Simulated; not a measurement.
# Re-slab (√7×√7) on MoTe2 (2×2), started at antiparallel, shifted by (1/3,2/3) (MoTe2 trigonal-prismatic (1H); layers strained to one cell); the local minimum reached from a spacing of 2.9 Å, and another start can end elsewhere

Computed with PBE+D3(BJ) (plane waves to 420 eV, PAW). Spin–orbit coupling is left out; the runs are not spin-polarised; with elements this heavy it can move edges by tenths of an eV. Its k-point mesh 6×6×1, Fermi–Dirac width 0.05 eV. A dipole correction is on.

gap in height between the outermost facing atoms of the two layers: 2.53 Å
step of the vacuum level across the stack (top less bottom): +1.04 eV
interaction energy of the frozen layers: -114.0 meV/Å²
interaction energy without the D3 term at this geometry: -35.8 meV/Å²
work functions of the lower and upper faces: 4.08 and 5.13 eV
estimate of the barrier from a rigid shift of the sheet's edges: withheld, since binding this strong or this close can mix the sheet's bands with the metal's
work function of the free Re-slab face: 5.10 eV
electron barrier by the Schottky–Mott rule, from the layers frozen as in the stack: 1.46 eV (more than the frozen sheet's gap of 1.16 eV, so the rule puts the metal's Fermi level below the sheet's valence band edge, and the value is no real barrier of this contact)

```xyz
40
Lattice="7.0072 0.0000 0.0000 -3.5036 6.0684 0.0000 0.0000 0.0000 31.1950" Properties=species:S:1:pos:R:3 pbc="T T T"
Te     1.7187     1.0199     9.1528
Te     0.0000     4.0456     9.1646
Te     5.2646     0.9785     9.1528
Te     3.5275     4.0700     9.1528
Mo    -0.0294     2.0404    10.9873
Mo    -1.7219     5.0737    10.9873
Mo     3.5036     2.0228    10.9145
Mo     1.7512     5.0228    10.9873
Te     1.7579     1.0670    12.7637
Te     0.0000     4.0456    12.8784
Te     5.2042     0.9889    12.7637
Te     3.5487     4.0125    12.7637
Re     0.0000     0.0000    15.4873
Re    -0.5032     2.6096    15.4717
Re    -0.9920     5.1994    15.4717
Re     1.9908     1.7117    15.4060
Re     1.4952     4.3278    15.4717
Re     4.5294     0.8683    15.4060
Re     3.9906     3.4885    15.4060
Re     6.0008     1.1569    17.6049
Re    -1.5047     3.7510    17.6048
Re     1.5051     0.2931    17.6049
Re     1.0074     2.8898    17.6048
Re     0.4972     5.4960    17.6048
Re     3.5036     2.0228    17.5794
Re     3.0049     4.6184    17.6049
Re     0.0000     0.0000    19.9677
Re    -0.5005     2.6008    19.9637
Re    -1.0010     5.2015    19.9637
Re     2.0021     1.7338    19.9756
Re     1.5015     4.3346    19.9637
Re     4.5046     0.8669    19.9756
Re     4.0041     3.4677    19.9756
Re     6.0062     1.1559    22.1365
Re    -1.5015     3.7566    22.1325
Re     1.5015     0.2890    22.1365
Re     1.0010     2.8897    22.1325
Re     0.5005     5.4905    22.1325
Re     3.5036     2.0228    22.1396
Re     3.0031     4.6236    22.1365
```
